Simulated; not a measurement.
**rock-salt TiN (1 1 1) on Si0.75Ge0.25, ordered (1 1 1), Al on 2 of 4 substrate sites at each interface (film strained to the substrate, started from cuts of the bulks and a machine-learned relaxation; slabs Ge8Al4Si28 and N28Ti28, which can lie off the formulas)**

A periodic stack without vacuum, rock-salt TiN (1 1 1) on Si0.75Ge0.25, ordered (1 1 1), Al on 2 of 4 substrate sites at each interface (film strained to the substrate, started from cuts of the bulks and a machine-learned relaxation; slabs Ge8Al4Si28 and N28Ti28, which can lie off the formulas): substrate slab Ge8Al4Si28, film N28Ti28, surface cells [[0, 1], [-2, 0]] and [[1, -3], [3, -2]], film strained by -1.5 and -1.5 %, outermost planes Si/GeSi and N/Ti as cut, which need not be the usual terminations and can put a slab off its formula.

The start was prepared with a machine-learned potential, and the result is one local minimum, with the in-plane cell held and forces under 0.04 eV/Å; the film can end far from its bulk form.

Level of theory: PBE (plane waves to 420 eV, PAW). Spin–orbit coupling is left out; the runs are not spin-polarised; PBE gaps are too small against experiment. Its k-point mesh 4×4×1, Fermi–Dirac width 0.05 eV.

- interface area = 53.0 Å²
- period = 25.75 Å
- heights between the nearest atoms of the two slabs at the two interfaces = 0.94 and 1.97 Å
- Al–Ti contacts across the interfaces within 1.22 times the sum of covalent radii = 13, mean 2.97 Å
- Si–Ti contacts across the interfaces within 1.22 times the sum of covalent radii = 13, mean 2.87 Å
- Al–N contacts across the interfaces within 1.22 times the sum of covalent radii = 6, mean 2.03 Å
- Ge–Ti contacts across the interfaces within 1.22 times the sum of covalent radii = 4, mean 2.97 Å

```
CELL_PARAMETERS angstrom
      7.82409    -0.00025    -0.06851
      3.91185     6.77587    -0.06390
     -3.97518    -2.09214    25.79216
ATOMIC_POSITIONS crystal
  Ge 0.02628 0.51940 0.08149
  Ge 0.02629 0.92931 0.05044
  Ge 0.41386 0.80843 0.18830
  Ge 0.44316 0.33014 0.19062
  Ge 0.80177 0.20481 0.31386
  Ge 0.80110 0.69620 0.31200
  Ge 0.18721 0.57897 0.44948
  Ge 0.18408 0.07087 0.43477
  Al 0.57623 0.98032 0.58333
  Al 0.54281 0.42829 0.58011
  Si 0.58227 0.49355 0.04565
  Si 0.43948 0.05802 0.08191
  Al 0.64336 0.14203 0.04530
  Al 0.69858 0.75217 0.04247
  Si 0.25917 0.53905 0.03820
  Si 0.12051 0.19218 0.04088
  Si 0.91738 0.83163 0.19020
  Si 0.92551 0.31581 0.18472
  Si 0.09031 0.48550 0.17080
  Si 0.06798 0.97452 0.15052
  Si 0.56789 0.98052 0.16634
  Si 0.59418 0.47181 0.14444
  Si 0.29569 0.20286 0.31014
  Si 0.29455 0.70145 0.31575
  Si 0.44690 0.85417 0.28382
  Si 0.45482 0.36455 0.28429
  Si 0.95602 0.35136 0.27752
  Si 0.95505 0.86148 0.28247
  Si 0.68007 0.57510 0.43779
  Si 0.67246 0.07399 0.42862
  Si 0.83404 0.23591 0.40640
  Si 0.84271 0.72491 0.40789
  Si 0.33717 0.72298 0.40756
  Si 0.32728 0.24238 0.40347
  Si 0.99944 0.01449 0.55911
  Si 0.04589 0.42568 0.56083
  Si 0.14399 0.66565 0.55605
  Si 0.22169 0.09181 0.52723
  Si 0.67627 0.13007 0.51784
  Si 0.69740 0.58994 0.52959
  N  0.28126 0.64862 0.61995
  N  0.82387 0.82070 0.62829
  N  0.41686 0.95706 0.62970
  N  0.98418 0.08993 0.62635
  N  0.55062 0.23577 0.62673
  N  0.11199 0.38882 0.62786
  N  0.69019 0.51737 0.63157
  N  0.77612 0.31430 0.72155
  N  0.34101 0.46089 0.72083
  N  0.91737 0.60168 0.71996
  N  0.48838 0.74632 0.72089
  N  0.06217 0.88743 0.71906
  N  0.63139 0.03295 0.72133
  N  0.20241 0.17289 0.71959
  N  0.28585 0.96835 0.81706
  N  0.85861 0.10909 0.81685
  N  0.42798 0.25226 0.81703
  N  0.00120 0.39463 0.81701
  N  0.57210 0.53885 0.81674
  N  0.14223 0.68129 0.81673
  N  0.71557 0.82435 0.81686
  N  0.79964 0.61590 0.91304
  N  0.36951 0.76371 0.91493
  N  0.94288 0.90322 0.91284
  N  0.51342 0.04711 0.91354
  N  0.08597 0.18652 0.91396
  N  0.65744 0.32823 0.91271
  N  0.22141 0.47603 0.91239
  Ti 0.51621 0.49134 0.67748
  Ti 0.07997 0.64245 0.66978
  Ti 0.66293 0.76901 0.67114
  Ti 0.24365 0.91816 0.66894
  Ti 0.80476 0.06213 0.67149
  Ti 0.37156 0.21057 0.67135
  Ti 0.94204 0.34739 0.66885
  Ti 0.03137 0.13800 0.76680
  Ti 0.60054 0.28541 0.76887
  Ti 0.17445 0.42663 0.76718
  Ti 0.74390 0.57028 0.76813
  Ti 0.31328 0.71403 0.76792
  Ti 0.88814 0.85600 0.76753
  Ti 0.45999 0.99560 0.76755
  Ti 0.54225 0.79184 0.86532
  Ti 0.11710 0.93330 0.86643
  Ti 0.68484 0.07898 0.86558
  Ti 0.25728 0.22070 0.86645
  Ti 0.82819 0.36325 0.86568
  Ti 0.39880 0.50879 0.86477
  Ti 0.96991 0.64995 0.86568
  Ti 0.05039 0.43920 0.96105
  Ti 0.62220 0.58055 0.95508
  Ti 0.19401 0.72660 0.95878
  Ti 0.76905 0.87152 0.95715
  Ti 0.34805 0.01349 0.96149
  Ti 0.91188 0.15123 0.95994
  Ti 0.47632 0.30894 0.95756
```
